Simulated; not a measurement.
rock salt KCl, (110) cell, strained to PbSe (held in plane at the lattice of PbSe): strain -2.53 and -2.59 % in plane, +2.01 % along the normal after relaxing.

```
CELL_PARAMETERS angstrom
      4.39734     0.00000     0.00000
      0.00000     6.21457     0.00000
      0.00000     0.00000     4.60198
ATOMIC_POSITIONS crystal
  K  0.00000 0.00000 0.00000
  Cl 0.00000 0.50000 0.00000
  K  0.50000 0.50000 0.50000
  Cl 0.50000 0.00000 0.50000
```

Levels used, each named beside its values: PBE (plane waves to 420 eV, PAW); PBE with spin-orbit coupling (plane waves to 420 eV, PAW); HSE06 (plane waves to 420 eV, PAW). Geometries and values that name no level are of the first. Values not marked SOC have no spin–orbit coupling; PBE gaps are too small against experiment. Its k-point mesh 7×5×7, Fermi–Dirac width 0.01 eV. HSE06 ran on meshes of its own (5×3×4); its edges and gaps are taken over the mesh and over extra points off it, mostly where PBE has its edges.

All levels ran on one geometry.

```
level     mesh  gap (eV)  valence edge over the mean potential (eV)  conduction edge (eV)
-------  -----  --------  -----------------------------------------  --------------------
PBE      7×5×7      5.11                                      -1.53                  3.58
HSE06    5×3×4       [?]                                        [?]                   [?]
PBE+SOC  7×5×7      5.08                                      -1.50                  3.58
```

Problem. Complete the blanks.

Solution. 
- HSE06, gap (eV): 6.42
- HSE06, valence edge over the mean potential (eV): -2.52
- HSE06, conduction edge (eV): 3.90
